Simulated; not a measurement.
We consider ZnSnO₃ (R-3, No. 148; structure not from a measured cell), described by r²SCAN (plane waves, PAW).

Run with plane-wave cutoff 560 eV, 8×8×8 k mesh, Fermi–Dirac smearing 0.01 eV, scalar-relativistic PAW data made under PBE.

Cell (relaxed with PBEsol):

```
SnZnO3
1.0
    2.65354     1.53202     4.67542
   -2.65354     1.53202     4.67542
    0.00000    -3.06405     4.67542
Zn Sn O
2 2 6
Cartesian
  0.00000   0.00000   5.11961
  0.00000   0.00000   8.90665
  0.00000   0.00000   2.09218
  0.00000   0.00000  11.93407
 -1.05288  -1.56143   5.86114
  1.05288   1.56143   8.16512
  1.87868  -0.13111   5.86114
 -1.87868   0.13111   8.16512
 -0.82580   1.69253   5.86114
  0.82580  -1.69253   8.16512
```

Task: Give the computed band gap and smallest direct gap on the k points sampled.

Result: 
- band gap: 2.13 eV
- smallest direct gap on the k points sampled: 2.20 eV

Note: cell and atoms aren't relaxed at this level (largest force component 0.18 eV/Å, pressure -0.8 GPa).

Spin–orbit coupling is not included.

Static lattice: no zero-point or thermal effects.
